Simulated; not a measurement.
```
CELL_PARAMETERS angstrom
      4.06417     0.00000     0.00000
      0.00000     5.74176     0.00000
      0.00000     0.00000    16.27799
ATOMIC_POSITIONS crystal
  Ge 0.00000 0.99328 0.00363
  Ge 0.50000 0.24278 0.99754
  Ge 0.50000 0.47597 0.12569
  Ge 0.00000 0.72727 0.12569
  Ge 0.00000 0.99328 0.24776
  Ge 0.50000 0.24278 0.25385
  Al 0.50000 0.50330 0.37630
  As 0.00000 0.75474 0.37714
  Al 0.00000 0.01084 0.50113
  As 0.50000 0.25937 0.50201
  Al 0.50000 0.50938 0.62569
  As 0.00000 0.75878 0.62569
  Al 0.00000 0.01084 0.75026
  As 0.50000 0.25937 0.74938
  Al 0.50000 0.50330 0.87509
  As 0.00000 0.75474 0.87425
```

Level of theory: PBE (plane waves to 420 eV, PAW). Scalar-relativistic, without spin–orbit coupling; PBE gaps are too small against experiment. Its k-point mesh 8×6×2, Fermi–Dirac width 0.01 eV.

This cell holds two materials in layers. Name them, and give its gap.

A (110) superlattice of 3 layers of Ge and 5 of AlAs (both in the zinc blende type), in-plane lattice that of GaAs; the cell holds Ge6Al5As5; the substrate's cell, relaxed on its own mesh, departs from cubic by 0.1 %.
The strain of bulk Ge held on this lattice, in plane and along the normal is -0.24 and -0.34 %, then +0.22 % and the strain of bulk AlAs held on this lattice, in plane and along the normal comes out as +0.33 and +0.23 %, then -0.15 %. The PBE gap of the superlattice over the mesh and listed points off it is 0.40 eV.
